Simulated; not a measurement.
Starting structure for the (100) surface of silicon, unpaired: 0 pairs of surface atoms bonded, no caps (bottom of the slab: built like the top, H on every dangling bond, free).

```yaml
crystal:
  lattice:
    - [7.73575, 0.00000, 0.00000]
    - [0.00000, 3.86787, 0.00000]
    - [0.00000, 0.00000, 30.00000]
  atoms:
    - { symbol: Si, position: [0.35077, 0.00000, 0.31936] }
    - { symbol: Si, position: [0.64923, 0.00000, 0.31936] }
    - { symbol: Si, position: [0.25000, 0.50000, 0.36494] }
    - { symbol: Si, position: [0.75000, 0.50000, 0.36494] }
    - { symbol: Si, position: [0.50000, 0.50000, 0.41053] }
    - { symbol: Si, position: [0.00000, 0.50000, 0.41053] }
    - { symbol: Si, position: [0.50000, 0.00000, 0.45611] }
    - { symbol: Si, position: [0.00000, 0.00000, 0.45611] }
    - { symbol: Si, position: [0.75000, 0.00000, 0.50169] }
    - { symbol: Si, position: [0.25000, 0.00000, 0.50169] }
    - { symbol: Si, position: [0.75000, 0.50000, 0.54728] }
    - { symbol: Si, position: [0.25000, 0.50000, 0.54728] }
    - { symbol: Si, position: [0.00000, 0.50000, 0.59286] }
    - { symbol: Si, position: [0.50000, 0.50000, 0.59286] }
    - { symbol: Si, position: [0.00000, 0.00000, 0.63844] }
    - { symbol: Si, position: [0.50000, 0.00000, 0.63844] }
    - { symbol: Si, position: [0.25000, 0.00000, 0.68403] }
    - { symbol: Si, position: [0.75000, 0.00000, 0.68403] }
    - { symbol: Si, position: [0.25000, 0.50000, 0.72961] }
    - { symbol: Si, position: [0.75000, 0.50000, 0.72961] }
    - { symbol: H, position: [0.29303, 0.01468, 0.27039] }
    - { symbol: H, position: [0.70425, 0.98802, 0.27192] }
```

The numbers are results of PBE (plane waves to 420 eV, PAW), not measurements.

Slab: 22 atoms, 13.8 Å thick at the start with caps and adatoms (thin: gaps and levels are the slab's own); k 4x7x1, smearing 0.025 eV, dipole-corrected; 4 atoms held, the rest relaxed; no symmetry held; no spin (no spin-polarised run to compare, though such a face may carry moments), no spin-orbit, no U. Held atoms (counted from 1): 9, 10, 11, 12.

**Question.** Which atoms move most when this structure relaxes, how far, and what energy is gained?

**Answer.** the energy falls by 1.96 eV; 1 Si–Si bonds formed. In PBE it lies 0.08 eV a 1x1 cell over the lowest computed structure of the same composition (1 pair of surface atoms bonded, no caps). Moves over a fifth of the largest (Å, atoms counted from 1):

```
atom     Δx     Δy     Δz
----  -----  -----  -----
Si19  -0.77   0.00  -0.29
Si20   0.77   0.00  -0.29
H21   -0.14  -0.06   0.20
H22    0.16   0.05   0.16
```

Path of the relaxation:

```csv
step,E − E_final (eV),largest force component (eV/Å)
1,1.965,1.552
2,1.486,0.362
4,1.237,0.947
5,0.806,1.150
6,0.375,0.784
7,0.046,0.590
9,0.000,0.033
10,0.000,0.009
```
